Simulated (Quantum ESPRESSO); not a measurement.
Worked example: self-consistent single point of Cd (P6_3/mmc, 4 atoms in the cell) in Quantum ESPRESSO.

Method of the run: LDA (PZ), GBRV 1.5 ultrasoft (LDA) pseudopotentials (plane waves; Quantum ESPRESSO).

```
CELL_PARAMETERS angstrom
      3.14220     0.00000     0.00000
     -1.57110     2.72122     0.00000
      0.00000     0.00000    10.11005
ATOMIC_POSITIONS crystal
  Cd 0.00000 0.00000 0.00000
  Cd 0.00000 0.00000 0.50000
  Cd 0.33333 0.66667 0.25000
  Cd 0.66667 0.33333 0.75000
```

Reference input (self-consistent single point, DFT, LDA (PZ), plane waves, GBRV 1.5 ultrasoft (LDA) pseudopotentials): ecutwfc = 40 Ry; ecutrho = 200 Ry; occupations = smearing; smearing = cold; degauss = 0.0036749 Ry; potentials = {Cd: cd_lda_v1.uspp.F.UPF}; K_POINTS = automatic 8 8 3 0 0 0; conv_thr = 1e-11 Ry; mixing_beta = 0.5. This run's input differs from it in these lines:

```diff
@@ -19,3 +19,3 @@
     smearing = 'cold'
-    degauss = 0.0036749
+    degauss = 0.02205
 /
```

Output (repeated stretches shortened):

```
     Self-consistent Calculation

     iteration #  1     ecut=    40.00 Ry     beta= 0.50

---- Real-time Memory Report at c_bands before calling an iterative solver
           131 MiB given to the printing process from OS
            46 MiB allocation reported by mallinfo(arena+hblkhd)
------------------

     negative rho (up, down):  8.103E-02 0.000E+00

     total energy              =    -457.88045472 Ry
     estimated scf accuracy    <       0.65319457 Ry

     iteration #  2     ecut=    40.00 Ry     beta= 0.50

---- Real-time Memory Report at c_bands before calling an iterative solver
   [... lines left out ...]
           166 MiB given to the printing process from OS
            60 MiB allocation reported by mallinfo(arena+hblkhd)
------------------

     negative rho (up, down):  8.402E-02 0.000E+00

     total energy              =    -458.07170348 Ry
     estimated scf accuracy    <          1.1E-11 Ry

     iteration # 13     ecut=    40.00 Ry     beta= 0.50

---- Real-time Memory Report at c_bands before calling an iterative solver
           166 MiB given to the printing process from OS
            60 MiB allocation reported by mallinfo(arena+hblkhd)
------------------

     negative rho (up, down):  8.402E-02 0.000E+00
     End of self-consistent calculation

     the Fermi energy is    11.2538 ev

!    total energy              =    -458.07170348 Ry
     estimated scf accuracy    <          4.9E-12 Ry
     smearing contrib. (-TS)   =      -0.00026702 Ry
     internal energy E=F+TS    =    -458.07143646 Ry

     convergence has been achieved in  13 iterations

     negative rho (up, down):  8.402E-02 0.000E+00

     Forces acting on atoms (cartesian axes, Ry/au):

     atom    1 type  1   force =     0.00000000   -0.00000000    0.00000000
   [... zero for the other atoms too ...]

     Total force =     0.000000     Total SCF correction =     0.000000

     negative rho (up, down):  8.402E-02 0.000E+00
          total   stress  (Ry/bohr**3)                   (kbar)     P=      -52.20
  -0.00036310   0.00000000  -0.00000000          -53.41        0.00       -0.00
   0.00000000  -0.00036310  -0.00000000            0.00      -53.41       -0.00
  -0.00000000  -0.00000000  -0.00033839           -0.00       -0.00      -49.78

   JOB DONE.
```

The run converged in 13 iterations. Against the reference run the free energy drops by 1.9 meV/atom and the pressure stays near -5.22 GPa while the zz stress (positive for compression) goes from -5.32 to -4.98 GPa. Both runs use the same coarse 8 8 3 k-mesh, so these shifts can come largely from k-point sampling error, which depends on the smearing width in a metal; a denser mesh is needed to tell the two apart. The full log also holds: “c_bands:  1 eigenvalues not converged”.

The starting cell was generated: these elements placed on a structure prototype, without a prior relaxation; it need not be a known phase or ordering of this composition. With a pressure of about -5 GPa the cell is away from its equilibrium volume at this level.
